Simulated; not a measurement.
Consider NbN in the rock salt structure (space group Fm-3m, No. 225; a = 4.4119 Å; relaxed with 0.1 eV smearing). Axes: x, y, z lie along the cube axes.

Level of theory: r2SCAN (PAW, no spin-orbit coupling).

One thing is altered: uniaxial strain ε_zz = +3.30 %, all other strain components held at zero; the atoms relax in the strained cell.

### Question
Predict the stress tensor and what it implies for the stiffness.

### Answer
Stress of the strained cell less that of the base (GPa, compression positive):
```
   -4.5     0.0     0.0
    0.0    -4.5     0.0
    0.0     0.0   -18.2
```

With tension positive, σ_ii/ε with ε = 0.0330 gives secant stiffness values (nonlinear terms included at this strain): C33 ≈ 550 GPa, C13 ≈ 140 GPa and C23 ≈ 140 GPa.

As a check, the harmonic strain energy ½ V₀ σ:ε is 20 meV/atom; the computed energy rise is 22 meV/atom.

No symmetry-breaking start was tried, so stability is untested.
